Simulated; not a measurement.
The program is run on Ir3Se8 (R-3, 11 atoms in the cell), and the run fails. The aim is a self-consistent single point with DFT, LDA (PW92), plane waves, default PAW files made with PBE.

Cell that was meant: a = 6.0221 Å, b = 6.0221 Å, c = 6.0221 Å, α = 90.26°, β = 90.26°, γ = 90.26°.

Part of the input:

Input:
```yaml
    - { symbol: Se, position: [0.373850, 0.373850, 0.373850] }
    - { symbol: Se, position: [0.626150, 0.626150, 0.626150] }
basis:
  ecutwfc: 60
kpoints:
  mp_grid:
    grid: [4, 4, 4]
```

Output, abridged:

```
SCF iter   1: F=—  HF=-73810.556154 eV  |F-HF|=—  |Δ(HF+E_count)|=         —  Δρ=1.66e0  dr2=4.11e3  ethr=1.77e-3  ⟨swp⟩=1.0  Hψ=3227  notcnv=0
all-band conjugate gradients solve this SCF's bands
preconditioner: auto → LDOS
SCF iter   2: F=—  HF=-69352.667146 eV  |F-HF|=—  |Δ(HF+E_count)|=    4.46e3  Δρ=1.42e-1  dr2=4.80e1  ethr=1.77e-3  ⟨swp⟩=8.8  Hψ=7584  notcnv=0  defer=137
   [... lines left out ...]
SCF iter   8: F=—  HF=-69333.056642 eV  |F-HF|=—  |Δ(HF+E_count)|=   5.31e-5  Δρ=4.80e-5  dr2=1.30e-5  ethr=6.76e-8  ⟨swp⟩=2.5  Hψ=1866  notcnv=0  defer=137
SCF iter   9: F=—  HF=-69333.056654 eV  |F-HF|=—  |Δ(HF+E_count)|=   1.21e-5  Δρ=1.07e-5  dr2=4.10e-7  ethr=7.27e-9  ⟨swp⟩=2.0  Hψ=1841  notcnv=0  defer=137
SCF iter  10: F=-69333.056654 eV  HF=-69333.056654 eV  |F-HF|=5.41e-9  |Δ(HF+E_count)|=   1.92e-7  Δρ=1.53e-6  dr2=7.23e-9  ethr=5.59e-11  ⟨swp⟩=14.4  Hψ=7133  notcnv=0
Error: refused after 10 iterations: one_centre_occupation = 2.37e0 (threshold 2.00e0); read on the Ir atom at site 0 (counted from 0), in its partial waves of l = 1. The loop had accepted its state. The figure is how many electrons the atom's PAW partial-wave expansion lays in one spin orbital inside its sphere. Of a state that the partial waves describe, at an atom whose sphere does not reach far into another's, it is at most what a level can hold: about one, and more with the corrected tetrahedra; the threshold leaves room over one. Most likely the run has filled a ghost state, a level that the dataset's projectors bind and the atom lacks (a dataset that is sound under one [...]
```

### Question
Find the mistake and give the fix.

### Answer
The fault is this: a cutoff meant in Ry typed as a bare number, read as eV. A bare number is read in the key's own unit, and eV, Ry (13.6 eV) and Ha (27.2 eV) lie far apart, so the setting ends up far from the one that was meant. To fix it, convert the value to the unit that the key expects. The run ended without a result after 10 iterations.

The sound input it was made from differs as follows. Its 420 eV is the default cutoff, not 60 Ry converted, which would be higher still and also a valid fix:
```diff
-  ecutwfc: 60
+  ecutwfc: 420.0
```

With that input, the run converged in 7 iterations: free energy E − TS (on the zero of these files) -78059.8660 eV; Fermi level (on the code's own zero) 13.18 eV; pressure -5.32 GPa; largest force (vector length) 0.234 eV/Å (DFT, LDA (PW92), plane waves, default PAW files made with PBE).

On the sound input: the starting cell comes from a database of computed structures (which also holds hypothetical and non-ambient phases and stackings), without a prior relaxation at this level. Its lattice was rescaled by a random factor within 2.5 % of one. Spin-orbit coupling is off. Spin polarisation is off; with an odd number of electrons in the cell that forces a metal, and a magnetic state may lie lower. With a pressure of about -5 GPa the cell is away from its equilibrium volume at this level. The program's pressure includes its estimate of the finite-basis (Pulay) stress.
